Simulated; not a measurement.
The starting structures come from a database of crystals and need not be the phases stable at ambient conditions.

Evanescent states of RbNbAsClO5 (P4/nmm, not sure to be the ambient phase, 18 atoms a cell, 20.2 Å³ an atom, -5 GPa at this level) along the normal of (100)

Level of theory: r2SCAN (plane waves, PAW).

The gap is the functional's own. No spin-orbit coupling. Mid-gap values are interpolated on the energy grid.

Energies count from the valence-band top; κ is the least over a 6×4 mesh across the current.

```tsv
E (eV)	κ (1/Å)	where
0.09	0.191	off Γ
0.27	0.279	Γ
0.45	0.306	Γ
0.63	0.321	Γ
0.81	0.330	Γ
0.99	0.337	Γ
1.17	0.343	Γ
1.35	0.347	Γ
1.53	0.350	Γ
1.71	0.353	Γ
1.89	0.355	Γ
2.07	0.356	Γ
2.25	0.356	off Γ
2.43	0.356	off Γ
2.61	0.355	off Γ
2.79	0.353	off Γ
2.97	0.351	off Γ
3.15	0.349	off Γ
3.33	0.296	off Γ
3.51	0.204	off Γ
```

Q: How thick must the barrier be to attenuate the transmission by 10^4 when the electrodes' Fermi level lies at 3.33 eV, and what attenuation does that film give at 2.61 eV?

A: d = 4 ln 10 / (2 × 0.296) = 15.6 Å. At 2.61 eV it gives 4 × 0.355/0.296 = 4.8 decades.
